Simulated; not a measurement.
## MD summary: MoTe$_{2}$ near 820 K

System: MoTe2 (2H layers), cell Te48Mo24, started from the crystal [in the run: it stayed crystalline; mean temperature 783 K (target 820 K); density 7.77 g/cm³].

These are PBE + D3(BJ), large-core Te (plane waves, PAW) values and carry that method's errors.

| Property | Result |
|---|---|
| number of atoms | 72 |
| time step | 3.0 fs; target pressure 0 GPa |
| sampled time | 3.0 ps (NVE); in preparation the cell's angles were held |
| plane-wave cutoff | 420 eV |
| k-points | Γ only |
| Fermi-Dirac width | 0.071 eV |
| spin | not polarised; no spin-orbit coupling |

```yaml
mean_temperature: 783 ± 1 K
mean_pressure: 0.10 ± 0.01 GPa
volume_per_atom: 25.0 Å³
density: 7.77 g/cm³
first peak of g(Mo-Mo): 3.50 Å, height 7.8
first peak of g(Mo-Te): 2.72 Å, height 10.0
first minimum of g(Mo-Te): near 3.5 Å (within a stretch where g is nil)
first peak of g(Te-Te): 3.54 Å, height 4.4
coordination of Mo (bonds up to Mo-Te 3.54 Å): 6.00 (6-fold 100 %)
coordination of Te (bonds up to Mo-Te 3.54 Å): 3.00 (3-fold 100 %)
Te-Mo-Te angle: mean 103°, spread 27°, most frequent near 82°
Mo-Te-Mo angle: mean 80°, spread 4°, most frequent near 80°
state: no diffusion is seen within 3.0 ps, and the crystal keeps its order
mean vibrational (phonon) frequency: 4.6 THz
list of vibrational (phonon) peaks (above a quarter of the tallest; of peaks within two resolution widths the taller alone): 2.0, 4.3, 6.8 THz (resolution 0.7 THz)
Kohn-Sham gap at the supercell's Γ point, along the run: mean 0.49 eV, spread 0.07, from 0.26 to 0.63 eV
```

Preparation at the same level, by Langevin dynamics: warm 0.12 ps, from 1640 K to 820 K; settle 0.68 ps at 820 K, volume free; hold 0.18 ps at 820 K. A crystal that survives a few picoseconds in a small periodic cell needn't be the stable phase at this temperature. On the run's last frame a denser k-mesh moved the forces by 0.078 eV/Å rms, the static pressure by -0.31 GPa and the free energy by -16 meV/atom, which is about how far such values are converged. Warnings of the run: datasets by core, stress scf threshold loose, symmetry auto disabled.

Averages come from a short run of a small periodic cell.
